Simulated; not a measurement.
**NaNbO₃ (Pm-3m, No. 221, 5 atoms in the cell; start mp-3136; high-temperature phase)**

Level of theory: PBE (plane waves, PAW).

Numerical settings: plane-wave cutoff 520 eV, 8×8×8 k mesh, Fermi–Dirac smearing 0.01 eV, no spin polarisation, scalar-relativistic PAW data made under PBE.

Cell (relaxed at this level):

Space group Pm-3m (No. 221); a = b = c = 3.9766 Å, α = β = γ = 90.00°

```json
[
 {"atom": "Na", "site": "1a", "symmetry": "m-3m", "x": "0.0000", "y": "0.0000", "z": "0.0000"},
 {"atom": "Nb", "site": "1b", "symmetry": "m-3m", "x": "0.5000", "y": "0.5000", "z": "0.5000"},
 {"atom": "O", "site": "3c", "symmetry": "4/mm.m", "x": "0.0000", "y": "0.5000", "z": "0.5000"}
]
```

```yaml
bulk_modulus: 182 GPa
```

Note: the bulk modulus is −V dP/dV from two relaxed cells at ±2 % in volume; the relaxation could not lower the start's symmetry, so the cell can be a saddle point above a distorted one.

A start named mp-… is a Materials Project structure, which need not be a measured phase.
